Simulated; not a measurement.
(MgTe)6/(CdSe)6 zinc blende (001) superlattice on MgTe (MgTe and CdSe held in this type, which need not be the stable form), space group Pmm2.

```xyz
24
Lattice="4.6033 0.0000 0.0000 0.0000 4.6033 0.0000 0.0000 0.0000 36.6555" Properties=species:S:1:pos:R:3 pbc="T T T"
Mg     0.0000     0.0000    -0.2811
Te     2.3016     0.0000     1.3340
Mg     2.3016     2.3016     2.9527
Te     0.0000     2.3016     4.5807
Mg     0.0000     0.0000     6.2041
Te     2.3016     0.0000     7.8319
Mg     2.3016     2.3016     9.4566
Te     0.0000     2.3016    11.0853
Mg     0.0000     0.0000    12.7107
Te     2.3016     0.0000    14.3384
Mg     2.3016     2.3016    15.9631
Te     0.0000     2.3016    17.5768
Cd     0.0000     0.0000    19.2597
Se     2.3016     0.0000    20.7111
Cd     2.3016     2.3016    22.1479
Se     0.0000     2.3016    23.5812
Cd     0.0000     0.0000    25.0159
Se     2.3016     0.0000    26.4524
Cd     2.3016     2.3016    27.8850
Se     0.0000     2.3016    29.3206
Cd     0.0000     0.0000    30.7515
Se     2.3016     0.0000    32.1875
Cd     2.3016     2.3016    33.6220
Se     0.0000     2.3016    35.0695
```

These are PBE (plane waves to 420 eV, PAW) values and carry that method's errors. Spin–orbit coupling is left out; with elements this heavy it can move edges by tenths of an eV. Its k-point mesh 5×5×1, Fermi–Dirac width 0.01 eV.

Q: List the levels next to the gap at Γ of this cell's own (folded) zone, from the top of the valence band (the table ends after a fixed count of bands, which can cut a degenerate set).

A: 
```tsv
band	E − E_v (eV)
v4	-0.265
v3	-0.162
v2	-0.071
v1	0.000
c1	0.848
c2	1.662
c3	2.206
c4	2.745
```
